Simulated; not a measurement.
Defect migration in monoclinic ZrO2: O vacancy, charge state +2. The step: a nearby O atom hops onto the vacant site; the atom moves 2.49 Å along (-0.01, -0.11, -0.45) of the unit cell; the moving atom starts with neighbours O at 2.59, O at 2.64; Zr at 2.07, Zr at 2.08, Zr at 2.23 Å and ends with O at 2.54, O at 2.58; Zr at 2.09, Zr at 2.12, Zr at 2.13 Å. A PBE band (plane-wave PAW, the Γ point alone, 96 host sites, 27 SCF runs with any check of the saddle's order, static, no finite-size correction) gives a forward barrier of 0.78 eV. The saddle point's order was not checked. The charge state is imposed; whether it is stable for some Fermi level was not computed. Forms of the defect that were not tried may lie lower.

Single points at the band's start and saddle point can refine it. Rough cost of one point, in units of the band's mean SCF on the same machine:

| Level | Cost of one point |
|---|---|
| PBE, a 2×2×2 k-point mesh shifted by half a step | about 8 |
| r2SCAN at 500 eV, the Γ point alone | about 3 |
| HSE06, Γ point alone | about 20 |

**Question.** Which of these move the barrier by more than 0.1 eV, and how far does each move it?

**Answer.** PBE, a 2×2×2 k-point mesh shifted by half a step: -0.01 eV; r2SCAN at 500 eV, the Γ point alone: +0.06 eV; HSE06, Γ point alone: +0.16 eV. Each functional is compared with PBE at the same k-points.

The program is a first-principles code.
